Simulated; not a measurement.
Relaxed 16-atom cells of Cd(S,Se) in the wurtzite type, of low symmetry and near-random order, with the end members in the same type and cell. Here −b is the interaction parameter Ω of a regular solution. Left out are ordered and sheared cells and those that changed their type; one cell stands for each fraction.

Calculation: PBE (plane waves to 420 eV, PAW). No spin–orbit coupling; PBE gaps are too small against experiment.

| cell | fraction of Se | mixing enthalpy (meV a mixed site) |
|---|---|---|
| CdS | 0 | 0 |
| Cd8S7Se | 0.1250 | 4 |
| Cd2SSe | 0.5000 | 9 |
| Cd8SSe7 | 0.8750 | 4 |
| CdSe | 1 | 0 |

Does y = y0 + (y1 − y0) x − b x (1 − x), with y0 and y1 the end rows describe these rows, with x the second column and y the third?

Yes, within their rounding: the b that gives the middle row also gives the rows at 0.1250 and 0.8750. With only three mixed cells and values rounded to 1 meV, this is a weak test of the form, and a small asymmetry would not show.
